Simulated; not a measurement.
Start of a relaxation of a one-dimensional NaF body, 8 atoms a period:

```xyz
8
Lattice="13.5000 0.0000 0.0000 0.0000 13.5000 0.0000 0.0000 0.0000 4.5120" Properties=species:S:1:pos:R:3 pbc="T T T"
Na     5.6220     5.6220     0.0000
F      5.6220     5.6220     2.2560
F      5.6220     7.8780     0.0000
Na     5.6220     7.8780     2.2560
F      7.8780     5.6220     0.0000
Na     7.8780     5.6220     2.2560
Na     7.8780     7.8780     0.0000
F      7.8780     7.8780     2.2560
```

All values below come from PBE (plane waves to 420 eV, PAW). Mesh 1×1×68. No spin polarisation. It repeats along c; a and b span vacuum. A hypothetical model. Fermi–Dirac width 0.02 eV. Atoms and the period are free.

### Question
What does it relax into, and how much energy is released?

### Answer
The free energy falls by 0.052 eV a period.

```xyz
8
Lattice="13.5000 0.0000 0.0000 0.0000 13.5000 0.0000 0.0000 0.0000 4.4021" Properties=species:S:1:pos:R:3 pbc="T T T"
Na     5.6187     5.6187     0.0000
F      5.5802     5.5802     2.2011
F      5.5802     7.9198     0.0000
Na     5.6187     7.8813     2.2011
F      7.9198     5.5802     0.0000
Na     7.8813     5.6187     2.2011
Na     7.8813     7.8813     0.0000
F      7.9198     7.9198     2.2011
```
